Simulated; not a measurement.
A structure of SnS2 on SnS2 (SnS2 octahedral (1T); facing atoms over hollows or bridges) off equilibrium:

```yaml
crystal:
  lattice:
    - [3.66429, 0.00000, 0.00000]
    - [-1.83214, 3.17337, 0.00000]
    - [0.00000, 0.00000, 27.22000]
  atoms:
    - { symbol: S, position: [0.66667, 0.33333, 0.33064] }
    - { symbol: Sn, position: [0.00000, 0.00000, 0.38501] }
    - { symbol: S, position: [0.33333, 0.66667, 0.43938] }
    - { symbol: S, position: [0.00000, 0.50000, 0.56062] }
    - { symbol: Sn, position: [0.33333, 0.16667, 0.61499] }
    - { symbol: S, position: [0.66667, 0.83333, 0.66936] }
```

All values below come from PBE+D3(BJ) (plane waves to 420 eV, PAW). No spin–orbit coupling. Its k-point mesh 9×9×1, Fermi–Dirac width 0.01 eV. A dipole correction is on.

### Question
What forces act on the atoms (eV/Å, in the order given)?

### Answer
```csv
atom,Fx,Fy,Fz
S1,0.000,0.000,-0.044
Sn2,-0.015,-0.009,0.011
S3,0.072,0.042,0.015
S4,-0.072,-0.042,-0.016
Sn5,0.015,0.009,-0.009
S6,0.000,0.000,0.043
```
